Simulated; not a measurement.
The reference is HfO2 in the CdI2 type structure (space group P-3m1, No. 164; a = 3.2266 Å, c = 4.5562 Å; a hypothetical phase, not in the database extracts checked; layered, stacked along the Cartesian z axis). Axes: x lies along a and z along c of the hexagonal cell.

Calculations: r2SCAN+rVV10/PAW, without spin-orbit coupling.

For the base:

| Property | Value |
|---|---|
| Electron mass | 0.91 mₑ along c, 1.2 mₑ across (at K) |
| Shortest interatomic distance | 2.096 Å |

One thing is altered: biaxial strain +4.20 %, plane normal [001], relaxed out of plane (Cartesian); in-plane vectors clamped, the third vector and the atoms free.

Q: How does this affect the electron mass?

A: The electron mass goes from 0.91 mₑ along c, 1.2 mₑ across (at K) to 0.77 mₑ out of plane, 0.98 mₑ in plane (at K).

Q: What happens to the out-of-plane strain?

A: The out-of-plane strain is -2.38 %.

Q: How does this affect the shortest interatomic distance?

A: The shortest interatomic distance increases by 0.043 Å, from 2.096 Å to 2.139 Å.

Q: Estimate the effect on the valley order.

A: The valley order (the lowest conduction-band minima on the path, energy above the VBM, named in the base's zone) comes out as K (-1/3, -1/3, 0) 4.14 eV; Γ 4.78 eV; A (0, 0, 1/2) 5.15 eV.

With Hf present, leaving out spin-orbit coupling can change the band edges. The levels and masses belong to the bands next to the band gap. Masses are band curvatures over ±0.01 Å⁻¹ around the edge. Stability against distortions was not tested.
